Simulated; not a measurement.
The parent structure is GaN in the wurtzite structure (space group P6_3mc, No. 186; a = 3.218 Å, c = 5.243 Å).

(Cell as relaxed with PBE.)

Levels (PAW): PBE (420 eV, without spin-orbit coupling); r2SCAN (500 eV, no spin-orbit coupling).

Each level relaxes its own structure.

```
base                      PBE    r2SCAN
-------------------  --------  --------
volume per atom      11.76 Å³  11.37 Å³
lattice parameter a   3.218 Å   3.183 Å
band gap              1.71 eV   2.35 eV
```

It is then changed as follows: a fraction x = 0.333 of the Ga sites is given to In, ordered in a cell of 12 atoms (starting symmetry P6_3mc) and fully relaxed.

```tsv
quantity	PBE	r2SCAN
shortest interatomic distance	1.945 Å	___
shift of the gap caused by the change	-1.24 eV	___
band gap	0.47 eV	___
```

Task: What does r2SCAN give?

Result: 
- shortest interatomic distance, r2SCAN: 1.922 Å
- shift of the gap caused by the change, r2SCAN: -1.41 eV
- band gap, r2SCAN: 0.94 eV

PBE's shortest interatomic distance lies 0.023 Å above r2SCAN's (1.2 %); PBE's shift of the gap caused by the change lies 0.17 eV above r2SCAN's; PBE's band gap lies 0.47 eV below r2SCAN's. Neither level is exact; r2SCAN is the comparison here, not a measurement.

Each cell is one ordered arrangement of few atoms, which overstates ordering effects compared with a random alloy. Stability against distortions was not tested. The final runs are not spin-polarised. The zero or small gap of InN can change with the level of theory.
